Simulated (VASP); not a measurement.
Band gap of rock-salt alkali halides: measurement against PBEsol

Computed values from VASP (plane waves, PAW); cells keep the symmetry of their structure type. No spin-orbit coupling. Gaps are read over mesh and path in cells relaxed at that level.

Here x stands for PBEsol gap and y for measured gap.

```csv
solid,PBEsol gap (eV),measured gap (eV),cut-off (eV),basis of the measured value
NaI,3.58,?,520,"not stated, as measured"
KI,3.86,6.10,520,"not given (compiled; stated errors 0.2-0.5 eV), as measured"
RbBr,4.22,7.20,520,"not given (compiled; stated errors 0.2-0.5 eV), as measured"
RbCl,4.89,8.50,520,"not given (compiled; stated errors 0.2-0.5 eV), as measured"
KCl,5.09,8.50,520,"unstated, as measured"
KF,6.12,10.90,520,"unstated, as measured"
NaF,6.17,11.70,520,"unstated, as measured"
```

The 6 complete rows are fitted with a straight line, y against x. With u = x - 5.1, the rows have u = -1.2400, -0.8800, -0.2100, -0.0100, 1.0200, 1.0700. Means: u -0.041667, y 8.817. About the means, the sum of products is 10.071 and the sum of squares of u is 4.5311; the slope is their ratio. Least squares gives y = 8.909 + 2.2227·u. Residuals (row less fit): -0.053, 0.247, 0.058, -0.387, -0.276, 0.413; standard error 0.340 (degrees of freedom: 4). The slope is 2.22 with a standard error of 0.16. Before the fit, PBEsol less measured has mean -3.758, mean absolute 3.758 and median absolute 3.510 eV over these 6 rows.

Question: Predict the withheld y at x = 3.58 from the fit, and compare with measurement.

Answer: u = -1.5200, so y = 8.909 + 2.2227 × (-1.5200) = 5.530 eV. The measured value is 5.90 eV, 0.370 eV above the prediction (6.4 % of the range of y in the table). The row lies outside the fitted rows, so this is an extrapolation. From the scatter of the fitted rows alone, a prediction at this place has a standard error of 0.437 eV, so the miss is 0.8 times that.

Plain PBEsol misses this row by -2.32 eV. These measured values aren't marked as zero-point corrected, so thermal and zero-point effects can be part of a miss beside the level's own error; see the basis column. Spin-orbit coupling is left out, which can shift this property for NaI, KI, RbBr. The rows are a random draw of 7 from the 9 solids that have both values on this basis (room or unstated temperature), of 12 computed in this series. Not drawn: V to Ni and open 4f shells, rows kept for tests, unfit runs, cells that left their space group, values derived or compiled from fits, values whose temperature is given only as extrapolated, encyclopaedia, home-page and unnamed sources, sources from 2025 on, runs on another kind of cell. Optical and fundamental gaps aren't told apart in the measured column. Measured values as quoted by these papers, many of them computational: NaI Abedi et al., (2022), arXiv:2211.14644; KI Aguado et al., (1998), arXiv:cond-mat/9809176; RbBr Aguado et al., (1998), arXiv:cond-mat/9809176; RbCl Aguado et al., (1998), arXiv:cond-mat/9809176; KCl David Koller et al., Journal of Physics Condensed Matter (2013), arXiv:1304.4470; KF David Koller et al., Journal of Physics Condensed Matter (2013), arXiv:1304.4470; NaF David Koller et al., Journal of Physics Condensed Matter (2013), arXiv:1304.4470.
